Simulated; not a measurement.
Input and output of a relaxation of the atoms for N2 (R3, 8 atoms in the cell).

Computed with LDA (PW92), default PAW files made with PBE (plane waves).

The change in words: one atom moved by 0.15 angstrom; relax: default → atoms; relax.f_tol: default → 0.02 eV/Å. Reference geometry:
```yaml
crystal:
  lattice:
    - [5.78602, 0.00000, 0.00000]
    - [0.00000, 5.78602, 0.00000]
    - [0.00000, 0.00000, 5.78602]
  atoms:
    - { symbol: N, position: [0.06390, 0.06390, 0.06390] }
    - { symbol: N, position: [0.43610, 0.93610, 0.56390] }
    - { symbol: N, position: [0.56390, 0.43610, 0.93610] }
    - { symbol: N, position: [0.93610, 0.56390, 0.43610] }
    - { symbol: N, position: [0.95414, 0.95414, 0.95414] }
    - { symbol: N, position: [0.54586, 0.04586, 0.45414] }
    - { symbol: N, position: [0.45414, 0.54586, 0.04586] }
    - { symbol: N, position: [0.04586, 0.45414, 0.54586] }
```

Reference input (self-consistent single point, DFT, LDA (PW92), plane waves, default PAW files made with PBE): basis.ecutwfc = 420 eV; kpoints.mp_grid.grid = 5 5 5; hamiltonian.xc = lda; hamiltonian.pseudopotentials = {kind: paw} (the program's default PAW files); scf.occupations.method = fixed. This run's input differs from it in these lines:

```diff
@@ -7,3 +7,3 @@
   atoms:
-    - { symbol: N, position: [0.063900, 0.063900, 0.063900] }
+    - { symbol: N, position: [0.078868, 0.078868, 0.078868] }
     - { symbol: N, position: [0.436100, 0.936100, 0.563900] }
@@ -27,2 +27,4 @@
     method: fixed
+relax:
+  f_tol: 0.02
 output:
```

Output (repeated stretches shortened):

```
   [... SCF lines of the steps left out ...]
relax step   1: F+E_penalty+E_count = -2987.69091463 eV  Δ(F+E_penalty+E_count) = +0.000e0 eV  max|allowed force component| = 7.729e0 eV/Å  Δτ_max = 0.0000 Å  (6 SCF iters, dr2 threshold 1.00e-5 eV, accepted)
relax step   2: F+E_penalty+E_count = -2988.94770770 eV  Δ(F+E_penalty+E_count) = -1.257e0 eV  max|allowed force component| = 8.990e-1 eV/Å  Δτ_max = 0.0855 Å  (6 SCF iters, dr2 threshold 1.00e-4 eV, accepted)
   [... lines left out ...]
relax step   8: F+E_penalty+E_count = -2988.96006388 eV  Δ(F+E_penalty+E_count) = -1.506e-4 eV  max|allowed force component| = 2.064e-2 eV/Å  Δτ_max = 0.0217 Å  (6 SCF iters, accepted)
relax step   9: F+E_penalty+E_count = -2988.96015281 eV  Δ(F+E_penalty+E_count) = -8.892e-5 eV  max|allowed force component| = 2.035e-2 eV/Å  Δτ_max = 0.0330 Å  (8 SCF iters, accepted)
relax step  10: F+E_penalty+E_count = -2988.96017747 eV  Δ(F+E_penalty+E_count) = -2.466e-5 eV  max|allowed force component| = 1.551e-2 eV/Å  Δτ_max = 0.0085 Å  (7 SCF iters, accepted)
the relaxation is at rest under the 3 symmetry operations that the run kept from its start: a minimum is not shown …
Free energy (F): -2988.960177 eV
Internal energy: -2988.960177 eV  (E = F + TS)
E sigma→0 (E₀):  -2988.960177 eV
Fermi energy:    -6.157309 eV
--- Forces (eV/Å), atoms counted from 1 ---
  atom   1  N     -0.00085597    -0.00085597    -0.00085597
  atom   2  N      0.01437230     0.01465579    -0.01541736
  atom   3  N     -0.01541736     0.01437230     0.01465579
  atom   4  N      0.01465579    -0.01541736     0.01437230
  atom   5  N      0.00081736     0.00081736     0.00081736
  atom   6  N     -0.01454530    -0.01460708     0.01550037
   [... lines left out ...]
    - { symbol: N, position: [0.951147852538486, 0.951147852538486, 0.951147852538486] }
    - { symbol: N, position: [0.5510465178505078, 0.06084849422079138, 0.44244356262824613] }
    - { symbol: N, position: [0.44244356262824613, 0.5510465178505078, 0.06084849422079138] }
    - { symbol: N, position: [0.06084849422079138, 0.44244356262824613, 0.551046517850508] }
```

The run converged. 

Summary of the result:
* **Free energy E − TS (on the zero of these files)**: -2988.9602 eV
* **Top of the valence band (on the code's own zero)**: -6.16 eV
* **Gap on the k-point mesh**: 7.42 eV
* **Pressure**: -0.55 GPa
* **Largest force (vector length)**: 0.026 eV/Å
* **Relaxation steps**: 10

The starting cell comes from a database of computed structures (which also holds hypothetical and non-ambient phases and stackings), without a prior relaxation at this level. Its lattice was rescaled by up to half a per cent. For this run, on top of that: one atom moved by 0.15 angstrom. The relaxation keeps the symmetry of its start, so its end need not be a minimum. The program's pressure includes its estimate of the finite-basis (Pulay) stress.

Cost on one core of a shared machine: roughly 2 min.

Keys are those of the program.
